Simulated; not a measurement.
Response to strain in CsSnI3

The reference is CsSnI3 in the cubic perovskite structure (space group Pm-3m, No. 221; a = 6.224 Å). Axes: x, y, z lie along the cube axes.

Strains are applied to the cell and any free atomic positions relax; under biaxial strain the out-of-plane vector relaxes too; under stress the whole cell relaxes.

All numbers come from r2SCAN (plane waves to 500 eV, PAW, scalar-relativistic without spin-orbit coupling).

```csv
case,band gap,pressure,shortest interatomic distance,space group
base,0.46 eV,0.00 GPa,3.112 Å,Pm-3m (No. 221)
"biaxial strain −1.65 %, plane normal [001], relaxed out of plane",0.22 eV,0.56 GPa,3.061 Å,P4/mmm (No. 123)
"biaxial strain −0.17 %, plane normal [001], relaxed out of plane",0.44 eV,0.05 GPa,3.107 Å,P4/mmm (No. 123)
"biaxial strain +1.55 %, plane normal [111], relaxed out of plane",0.48 eV,-0.22 GPa,___,R-3m (No. 166)
isotropic strain −5.83 %,zero,4.8 GPa,2.931 Å,Pm-3m (No. 221)
tensor shear ε_xy = −3.72 %,0.39 eV,0.03 GPa,3.112 Å,Cmmm (No. 65)
"uniaxial stress, 0.5 GPa tension along x",0.44 eV,–,3.108 Å,P4/mmm (No. 123)
"uniaxial stress, 2 GPa tension along z",0.36 eV,–,___,P4/mmm (No. 123)
tensor shear ε_yz = −1.15 %,0.44 eV,0.00 GPa,3.112 Å,Cmmm (No. 65)
```

Complete the table.


- biaxial strain +1.55 %, plane normal [111], relaxed out of plane, shortest interatomic distance: 3.127 Å
- uniaxial stress, 2 GPa tension along z, shortest interatomic distance: 3.088 Å

A case with no gap was solved on a k-mesh chosen for an insulator, which is coarse for it. Spin-orbit coupling, missing from the scalar runs, can matter with I. Beyond what the load breaks, stability against distortions was not tested. All final runs are without spin polarisation. Many cubic perovskites are stable only at high temperature; tilts and polar distortions were not tested. The zero or small gap of CsSnI3 under biaxial strain −1.65 %, plane normal [001], relaxed out of plane and CsSnI3 under isotropic strain −5.83 % can change with the level of theory.

The program is a quantum-chemistry and plane-wave code.
